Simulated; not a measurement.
**Ce: response to strain**

Take Ce in the fcc (Cu type) structure (space group Fm-3m, No. 225; a = 4.751 Å; relaxed with 0.1 eV smearing) as the base.

Strains are applied to the cell and any free atomic positions relax.

Computed with PBE (plane waves to 420 eV, PAW, no spin-orbit coupling), earlier PAW set.

```
isotropic strain (%)  pressure (GPa)
--------------------  --------------
-4.66                            7.0
-1.95                            2.4
-0.61                              ?
0                                0.0
0.86                            -0.9
```

Task: Fit P = P₀ − Bδ + Cδ² with δ = (1 + ε)³ − 1 to the rows shown and predict the withheld row.

Result: Least squares on the printed values gives P₀ = 0.0 GPa, B = 35.5 GPa, C = 129 GPa (largest residual 0.0 GPa); this predicts 0.6 GPa, and the run gives 0.7 GPa, in agreement.

Open 4f shells without U are poorly described, and the f state was not checked. No phonon test of stability was made. Starting moments died away, wholly or in part, for the base; another magnetic solution may exist. All final runs are without spin polarisation.

The program is a quantum-chemistry and plane-wave code.
